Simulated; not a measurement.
alpha cristobalite (0 0 1) on rock-salt SrO (0 0 1), 2 anions of the cut taken off so that formal charges cancel (film strained to the substrate, started from cuts of the bulks and a machine-learned relaxation; slabs O12Sr12 and Si7O14, both on their bulk formulas)

A periodic stack without vacuum, alpha cristobalite (0 0 1) on rock-salt SrO (0 0 1), 2 anions of the cut taken off so that formal charges cancel (film strained to the substrate, started from cuts of the bulks and a machine-learned relaxation; slabs O12Sr12 and Si7O14, both on their bulk formulas): substrate slab O12Sr12, film Si7O14, surface cells [[0, -1], [2, 1]] and [[0, 1], [-1, 0]], film strained by +2.2 and +2.2 %, outermost planes OSr/OSr and O/O as cut, which need not be the usual terminations.

The start was prepared with a machine-learned potential, and the result is one local minimum, with the in-plane cell held and forces under 0.04 eV/Å; the film can end far from its bulk form.

Method: PBE (plane waves to 420 eV, PAW). Spin–orbit coupling is left out; the runs are not spin-polarised; PBE gaps are too small against experiment. Its k-point mesh 5×5×1, Fermi–Dirac width 0.05 eV.

- interface area: 27.0 Å²
- period: 26.98 Å
- heights between the nearest atoms of the two slabs at the two interfaces: 1.70 and 1.70 Å
- O–Sr contacts across the interfaces within 1.22 times the sum of covalent radii: 10, mean 2.83 Å
- Si–Sr contacts across the interfaces within 1.22 times the sum of covalent radii: 10, mean 3.24 Å
- O–Si contacts across the interfaces within 1.22 times the sum of covalent radii: 2, mean 1.70 Å

```
CELL_PARAMETERS angstrom
      5.19346    -0.00263    -0.16954
     -0.00277     5.19119    -0.25152
     -2.46964     0.53490    27.08284
ATOMIC_POSITIONS crystal
  O  0.43648 0.86984 0.11886
  O  0.93428 0.37103 0.11541
  O  0.87883 0.86296 0.02945
  O  0.36841 0.35170 0.01200
  O  0.56142 0.89863 0.31251
  O  0.05768 0.39829 0.30798
  O  0.99922 0.88493 0.21609
  O  0.49674 0.38343 0.21252
  O  0.69195 0.92681 0.51235
  O  0.17206 0.42652 0.49489
  O  0.12169 0.91319 0.40672
  O  0.62094 0.41273 0.40819
  Sr 0.93553 0.87003 0.11733
  Sr 0.43691 0.36815 0.11912
  Sr 0.36844 0.84374 0.01395
  Sr 0.87333 0.35456 0.02041
  Sr 0.06026 0.89862 0.31066
  Sr 0.55956 0.39830 0.31044
  Sr 0.49772 0.88366 0.21385
  Sr 0.99776 0.38424 0.21406
  Sr 0.19881 0.92898 0.51019
  Sr 0.68482 0.42669 0.50403
  Sr 0.62264 0.91237 0.40547
  Sr 0.12144 0.41311 0.40714
  Si 0.13846 0.41739 0.69564
  Si 0.76174 0.93739 0.57522
  Si 0.59292 0.44282 0.62858
  Si 0.24249 0.92727 0.76215
  O  0.19677 0.63593 0.73946
  O  0.32925 0.45514 0.65360
  O  0.60349 0.68095 0.59059
  O  0.83847 0.44575 0.67120
  O  0.06106 0.94674 0.59067
  O  0.17710 0.13382 0.71875
  O  0.59437 0.19303 0.59036
  Si 0.32732 0.31345 0.94914
  Si 0.78554 0.99711 0.82868
  Si 0.79400 0.50886 0.89577
  O  0.57481 0.48174 0.93385
  O  0.77230 0.78489 0.87072
  O  0.06299 0.48632 0.93385
  O  0.05792 0.97443 0.80551
  O  0.31300 0.02180 0.93365
  O  0.54552 0.95753 0.78487
  O  0.76603 0.28441 0.85314
```
